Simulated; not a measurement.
A (0001) superlattice of 6 layers of AlN and 6 of GaN (both in the wurtzite type), in-plane lattice that of GaN strained by -2 %; the cell holds Al6N12Ga6. The layers are 15.0 Å (AlN) and 15.9 Å (GaN) thick, and the averaged potential energy of an electron has a slope of +5.0 MV/cm × e in AlN.

The numbers are results of PBE (plane waves to 420 eV, PAW), not measurements. Scalar-relativistic, without spin–orbit coupling. Its k-point mesh 9×9×1, Fermi–Dirac width 0.01 eV.

Task: What slope does periodicity ask of GaN, and what drop builds up across AlN?

Result: The potential must return over a period, so the slope in GaN is −(+5.0) × 15.0 / 15.9 = -4.8 MV/cm × e if the steps at the two interfaces cancel; the supercell shows -4.4. The drop across AlN is 0.76 eV.
